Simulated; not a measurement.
# Response to strain in Al

The reference is Al in the fcc (Cu type) structure (space group Fm-3m, No. 225; a = 3.9937 Å; relaxed with 0.1 eV smearing). Axes: x, y, z lie along the cube axes.

Strains are applied to the cell and any free atomic positions relax; under biaxial strain the out-of-plane vector relaxes too.

Calculations: r2SCAN, PAW, 500 eV (no spin-orbit coupling).

Candidates:
(a) biaxial strain −1.50 %, plane normal [001], relaxed out of plane
(b) biaxial strain −1.00 %, plane normal [001], relaxed out of plane
(c) biaxial strain −2.50 %, plane normal [001], relaxed out of plane
(d) biaxial strain −0.50 %, plane normal [001], relaxed out of plane

Notes on the quantities. energy relative to the base: free energy F.

Problem. Order them by energy relative to the base, lowest first.

Solution. (d) biaxial strain −0.50 %, plane normal [001], relaxed out of plane (+0.3 meV/atom), (b) biaxial strain −1.00 %, plane normal [001], relaxed out of plane (+1.3 meV/atom), (a) biaxial strain −1.50 %, plane normal [001], relaxed out of plane (+3.1 meV/atom), (c) biaxial strain −2.50 %, plane normal [001], relaxed out of plane (+9.5 meV/atom)

Stability against distortions was not tested.
